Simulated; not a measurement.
## SiC, pressure series

Consider SiC (space group P6_3mc, No. 186).

```
SiC
1.0
    3.09502     0.00000     0.00000
   -1.54751     2.68036     0.00000
    0.00000     0.00000    15.18657
Si C
6 6
Cartesian
  0.00000   0.00000  15.18389
  0.00000   0.00000   7.59061
  1.54751   0.89345  12.65183
  0.00000   1.78691   5.05855
  1.54751   0.89345   2.53011
  0.00000   1.78691  10.12340
  0.00000   0.00000  13.28020
  0.00000   0.00000   5.68692
  1.54751   0.89345  10.75359
  0.00000   1.78691   3.16030
  1.54751   0.89345   0.63196
  0.00000   1.78691   8.22524
```

Cell and atoms are relaxed at each pressure.

Level of theory: PBE, scalar-relativistic without spin-orbit coupling.

Notes on the quantities. band gap:  (an upper bound: an edge found on the path is not a true extremum).

```csv
case,volume per atom,band gap
base,10.50 Å³,2.03 eV
P = −2 GPa,10.60 Å³,2.03 eV
P = −1 GPa,10.55 Å³,2.03 eV
P = 0.3 GPa,10.48 Å³,2.03 eV
P = 0.7 GPa,10.46 Å³,2.03 eV
P = 1.5 GPa,10.43 Å³,2.03 eV
P = 3 GPa,10.36 Å³,2.03 eV
P = 5 GPa,10.27 Å³,2.03 eV
P = 7.5 GPa,10.16 Å³,2.02 eV
P = 10 GPa,10.06 Å³,2.02 eV
```

Semilocal Kohn–Sham gaps tend to fall short of experiment. Relaxations keep the symmetry of their start, so a distortion to a lower symmetry or another phase is not found.
